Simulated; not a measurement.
Structure of amorphous Ta16O42Si (periodic cell): The frame is taken from the quench, at a set temperature of 300 K (mean kinetic temperature of the stretch 323 K), run with the CHGNet potential and a short-range wall. O atoms were pushed apart under 1.9 Å during the dynamics, to hinder bonds among them. The volume is set by the preparation, not predicted. It is a model cell: composition and starting density were chosen by hand, and all elements were melted together. The stretch lasted under a few ps.

```
CELL_PARAMETERS angstrom
      9.42309     0.00000     0.00000
      0.00000     9.42309     0.00000
      0.00000     0.00000     9.42309
ATOMIC_POSITIONS crystal
  Ta 0.73371 0.20039 0.45542
  Ta 0.14301 0.52602 0.78004
  Ta 0.35632 0.04535 0.43910
  Ta 0.35032 0.50581 0.20225
  Ta 0.50952 0.47225 0.55014
  Ta 0.90454 0.19611 0.79141
  Ta 0.13674 0.86343 0.18077
  Ta 0.42626 0.37872 0.83820
  Ta 0.43864 0.12281 0.06498
  Ta 0.55222 0.72471 0.79142
  Ta 0.07098 0.72572 0.50097
  Ta 0.67817 0.83807 0.48756
  Ta 0.21766 0.93786 0.79769
  Ta 0.98390 0.55473 0.13391
  Ta 0.79322 0.99456 0.13880
  Ta 0.05242 0.24217 0.28409
  O  0.78637 0.56960 0.11773
  O  0.66595 0.39997 0.44883
  O  0.20759 0.18801 0.40956
  O  0.59742 0.00017 0.06848
  O  0.37049 0.50688 0.42117
  O  0.21896 0.34525 0.83347
  O  0.92533 0.27125 0.42847
  O  0.71238 0.81003 0.24376
  O  0.92838 0.82677 0.11449
  O  0.54226 0.24960 0.93243
  O  0.95732 0.38392 0.80453
  O  0.08825 0.53363 0.58015
  O  0.52493 0.15723 0.43347
  O  0.74051 0.15465 0.25156
  O  0.84993 0.09139 0.96468
  O  0.78835 0.00116 0.47482
  O  0.76763 0.19415 0.65597
  O  0.87606 0.75168 0.53085
  O  0.15666 0.88716 0.40373
  O  0.39464 0.29824 0.17308
  O  0.58250 0.50875 0.78705
  O  0.31078 0.99963 0.19911
  O  0.15908 0.43013 0.22907
  O  0.38079 0.81584 0.83565
  O  0.59556 0.65917 0.57717
  O  0.16219 0.89101 0.98615
  O  0.52902 0.60062 0.21397
  O  0.13476 0.76890 0.70303
  O  0.65375 0.88126 0.69934
  O  0.49898 0.89013 0.42639
  O  0.24749 0.69526 0.17899
  O  0.33220 0.01182 0.63226
  O  0.44827 0.30432 0.64605
  O  0.06465 0.59444 0.95637
  O  0.34020 0.57186 0.72289
  O  0.63162 0.74689 0.97254
  O  0.38343 0.51541 0.99376
  O  0.01217 0.05499 0.21496
  O  0.32419 0.09148 0.90863
  O  0.02417 0.66578 0.30550
  O  0.94693 0.35634 0.13377
  O  0.05993 0.07400 0.75392
  Si 0.66263 0.68769 0.13644
```

The numbers are results of PBE, scalar-relativistic without spin-orbit coupling (plane waves to 420 eV, PAW), not measurements. Sampling: the zone centre alone; Fermi-Dirac width 0.02 eV; no spin polarisation.

### Question
What static pressure (without the ions' kinetic part) does the frame have on this sampling and cutoff?

### Answer
-0.24 GPa

### Question
List the forces that the calculation returns.

### Answer

```json
[
 {"atom": "Ta1", "Fx": "-2.07", "Fy": "1.02", "Fz": "-1.53"},
 {"atom": "Ta2", "Fx": "0.20", "Fy": "-1.00", "Fz": "-1.58"},
 {"atom": "Ta3", "Fx": "0.17", "Fy": "0.71", "Fz": "-0.09"},
 {"atom": "Ta4", "Fx": "0.80", "Fy": "-0.25", "Fz": "-2.02"},
 {"atom": "Ta5", "Fx": "0.72", "Fy": "-0.27", "Fz": "0.33"},
 {"atom": "Ta6", "Fx": "1.72", "Fy": "-0.72", "Fz": "3.10"},
 {"atom": "Ta7", "Fx": "-0.43", "Fy": "-0.37", "Fz": "0.12"},
 {"atom": "Ta8", "Fx": "0.03", "Fy": "0.56", "Fz": "1.19"},
 {"atom": "Ta9", "Fx": "-0.50", "Fy": "0.64", "Fz": "0.55"},
 {"atom": "Ta10", "Fx": "-0.83", "Fy": "0.52", "Fz": "-0.70"},
 {"atom": "Ta11", "Fx": "-3.17", "Fy": "-1.00", "Fz": "0.76"},
 {"atom": "Ta12", "Fx": "0.86", "Fy": "-0.82", "Fz": "1.82"},
 {"atom": "Ta13", "Fx": "0.64", "Fy": "0.75", "Fz": "0.23"},
 {"atom": "Ta14", "Fx": "0.39", "Fy": "-0.82", "Fz": "0.71"},
 {"atom": "Ta15", "Fx": "0.95", "Fy": "0.46", "Fz": "-1.60"},
 {"atom": "Ta16", "Fx": "0.60", "Fy": "0.89", "Fz": "-0.23"},
 {"atom": "O17", "Fx": "-0.08", "Fy": "0.09", "Fz": "-0.05"},
 {"atom": "O18", "Fx": "-0.24", "Fy": "-0.13", "Fz": "0.36"},
 {"atom": "O19", "Fx": "-0.13", "Fy": "0.05", "Fz": "-0.86"},
 {"atom": "O20", "Fx": "0.28", "Fy": "0.16", "Fz": "0.35"},
 {"atom": "O21", "Fx": "-0.56", "Fy": "0.01", "Fz": "-1.11"},
 {"atom": "O22", "Fx": "0.19", "Fy": "1.24", "Fz": "-0.45"},
 {"atom": "O23", "Fx": "0.73", "Fy": "0.42", "Fz": "0.06"},
 {"atom": "O24", "Fx": "-0.54", "Fy": "1.46", "Fz": "1.76"},
 {"atom": "O25", "Fx": "1.43", "Fy": "0.91", "Fz": "0.01"},
 {"atom": "O26", "Fx": "0.37", "Fy": "-0.06", "Fz": "0.67"},
 {"atom": "O27", "Fx": "-0.01", "Fy": "-0.61", "Fz": "-0.49"},
 {"atom": "O28", "Fx": "0.04", "Fy": "0.22", "Fz": "0.27"},
 {"atom": "O29", "Fx": "-0.71", "Fy": "-0.53", "Fz": "-0.12"},
 {"atom": "O30", "Fx": "0.68", "Fy": "-0.67", "Fz": "-0.26"},
 {"atom": "O31", "Fx": "-0.28", "Fy": "0.49", "Fz": "-0.22"},
 {"atom": "O32", "Fx": "-0.39", "Fy": "-0.14", "Fz": "-0.55"},
 {"atom": "O33", "Fx": "-0.94", "Fy": "0.10", "Fz": "0.23"},
 {"atom": "O34", "Fx": "1.16", "Fy": "-0.21", "Fz": "-0.33"},
 {"atom": "O35", "Fx": "1.16", "Fy": "-0.06", "Fz": "0.59"},
 {"atom": "O36", "Fx": "0.32", "Fy": "-0.85", "Fz": "-0.22"},
 {"atom": "O37", "Fx": "0.44", "Fy": "0.41", "Fz": "-0.51"},
 {"atom": "O38", "Fx": "0.25", "Fy": "0.53", "Fz": "0.55"},
 {"atom": "O39", "Fx": "-0.72", "Fy": "-0.12", "Fz": "0.57"},
 {"atom": "O40", "Fx": "1.26", "Fy": "-0.22", "Fz": "-0.41"},
 {"atom": "O41", "Fx": "-0.26", "Fy": "0.42", "Fz": "-0.19"},
 {"atom": "O42", "Fx": "-0.45", "Fy": "0.22", "Fz": "-0.68"},
 {"atom": "O43", "Fx": "1.91", "Fy": "1.36", "Fz": "-0.29"},
 {"atom": "O44", "Fx": "-0.32", "Fy": "0.60", "Fz": "-0.27"},
 {"atom": "O45", "Fx": "-0.65", "Fy": "-1.22", "Fz": "-0.45"},
 {"atom": "O46", "Fx": "-0.72", "Fy": "-0.42", "Fz": "-0.41"},
 {"atom": "O47", "Fx": "0.35", "Fy": "-0.30", "Fz": "-0.04"},
 {"atom": "O48", "Fx": "-0.79", "Fy": "-0.25", "Fz": "-0.74"},
 {"atom": "O49", "Fx": "-0.06", "Fy": "0.80", "Fz": "0.17"},
 {"atom": "O50", "Fx": "0.08", "Fy": "0.31", "Fz": "-0.20"},
 {"atom": "O51", "Fx": "-0.40", "Fy": "-0.78", "Fz": "-0.25"},
 {"atom": "O52", "Fx": "0.46", "Fy": "-0.70", "Fz": "0.95"},
 {"atom": "O53", "Fx": "-0.40", "Fy": "-0.54", "Fz": "0.96"},
 {"atom": "O54", "Fx": "-0.07", "Fy": "0.83", "Fz": "0.00"},
 {"atom": "O55", "Fx": "-0.13", "Fy": "-0.21", "Fz": "0.53"},
 {"atom": "O56", "Fx": "-0.21", "Fy": "-0.36", "Fz": "0.36"},
 {"atom": "O57", "Fx": "-0.01", "Fy": "-0.89", "Fz": "0.35"},
 {"atom": "O58", "Fx": "-0.44", "Fy": "0.36", "Fz": "-0.39"},
 {"atom": "Si59", "Fx": "-1.70", "Fy": "-2.02", "Fz": "-0.29"}
]
```
(forces in eV/Å)
